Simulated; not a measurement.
Starting structure for HF on the 1x1 (110) surface of bcc Ta, one in a 2x2 cell, started at the site 'hollow Ta-Ta-Ta'.

```xyz
18
Lattice="5.7487 0.0000 0.0000 -1.9162 5.4200 0.0000 0.0000 0.0000 26.5000" Properties=species:S:1:pos:R:3 pbc="T T T"
Ta     0.9581     1.3550     9.8356
Ta     0.0000     4.0650     9.8356
Ta     3.8325     1.3550     9.8356
Ta     2.8744     4.0650     9.8356
Ta     0.0000     0.0000    12.0695
Ta    -0.9581     2.7100    12.0695
Ta     2.8744     0.0000    12.0695
Ta     1.9162     2.7100    12.0695
Ta     0.9581     1.3550    14.4305
Ta     0.0000     4.0650    14.4305
Ta     3.8325     1.3550    14.4305
Ta     2.8744     4.0650    14.4305
Ta     0.0000     0.0000    16.6644
Ta    -0.9581     2.7100    16.6644
Ta     2.8744     0.0000    16.6644
Ta     1.9162     2.7100    16.6644
F      0.4791     1.6937    19.7044
H      1.3791     1.6937    19.5044
```

Computed with PBE with D3(BJ) dispersion (plane waves to 420 eV, PAW).

Model: 18-atom slab, 6.8 Å thick at the start under the adsorbate (thin: gaps and levels are the slab's own), 5x5x1 mesh, Fermi-Dirac 0.1 eV, dipole correction, 8 atoms held, the rest relaxed; no symmetry held; no spin, no spin-orbit, no U. Held atoms (counted from 1): 1, 2, 3, 4, 5, 6, 7, 8.

Q: Which atoms move most when this structure relaxes, how far, and what energy is gained?

A: the energy falls by 0.23 eV. At the end it is bonded to Ta. In D3-corrected PBE this state lies 0.04 eV over the lowest of the starts that converged ('bridge Ta-Ta (span 2.9 Å)'). Moves over a fifth of the largest (Å, atoms counted from 1):

```
atom     Δx    Δy     Δz
----  -----  ----  -----
H18   -1.01  0.06  -0.88
F17   -0.85  0.61  -0.69
```

Path of the relaxation:

```tsv
step	E − E_final (eV)	largest force component (eV/Å)
1	0.234	1.128
4	0.169	0.682
7	0.109	0.268
9	0.077	0.062
11	0.029	0.118
13	0.008	0.107
17	0.001	0.049
20	0.000	0.008
```
